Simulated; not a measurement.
Consider interstitial H in Nb2O5 (C2/c), charge state +1. These are PBE, PAW (plane waves to 420 eV) values and carry that method's errors.

Cell of 112 host sites held at the relaxed PBE lattice; the Γ point alone; Fermi-Dirac width 0.01 eV, spin-restricted; finite-size errors left in. Energies are static. The charge state is imposed; whether it is stable for some Fermi level was not computed. Sites that were not tried may lie lower.

The step: H moves alone to another site (a rearrangement that moves the defect's centre by under 1 Å); the atom moves 0.60 Å along (0.04, 0.02, -0.02) of the unit cell; the moving atom starts with neighbours O at 1.00, O at 1.68 Å and ends with O at 1.00, O at 1.68 Å. On the band's own sampling the forward barrier is 0.15 eV. Harmonic modes of the moving H atom alone, all others held, come from finite differences of 0.015 Å. The saddle point's order was not checked, and it lies on a symmetry element of the cell, where a band can be held.

Question: Which three frequencies does the atom have at the start and at the saddle point?

Answer: start 19.1, 35.2, 88.1 THz; saddle point 16.4i, 30.8 and 42.7 THz.

Question: What attempt frequency and zero-point change of the barrier follow from these modes alone, and what classical rate at 700 K?

Answer: ν = (19.1 × 35.2 × 88.1) / (30.8 × 42.7) ≈ 45 THz. The zero-point energy changes the barrier by h/2 × (73.6 − 142.4) THz = -0.142 eV. The classical rate is ν exp(−0.15/0.0603) ≈ 4e12 s⁻¹. One atom's modes give a rough prefactor, not that of the whole cell.
